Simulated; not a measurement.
We consider SbTeI (C2/m, No. 12; structure not from a measured cell), described by r²SCAN (PAW).

Numerical settings: plane-wave cutoff 560 eV, 10×10×6 k mesh (along the axes of the cell as run), Fermi–Dirac smearing 0.01 eV, scalar-relativistic PAW data made under PBE.

Cell (relaxed with PBEsol):

```
CELL_PARAMETERS angstrom
      6.88229    -2.10296     0.08499
      6.88229     2.10296     0.08499
     -5.84941     0.00000     7.05304
ATOMIC_POSITIONS crystal
  Sb 0.13239 0.13239 0.74993
  Sb 0.86761 0.86761 0.25007
  Te 0.17478 0.17478 0.09666
  Te 0.82522 0.82522 0.90334
  I  0.41976 0.41976 0.63380
  I  0.58024 0.58024 0.36620
```

Task: Estimate the band gap, smallest direct gap on the k points sampled and direct gap at Γ that the calculation returns.

Result: 
band gap: 0.91 eV
smallest direct gap on the k points sampled: 1.29 eV
direct gap at Γ: 2.08 eV

Note: cell and atoms aren't relaxed at this level (largest force component 0.14 eV/Å, pressure 1.9 GPa); this cell isn't known to be the ambient phase, and symmetry holds it in the calculation.

Spin–orbit coupling is not included; with these elements it can move the gap by several tenths of an eV or more.

Static lattice: no zero-point or thermal effects.
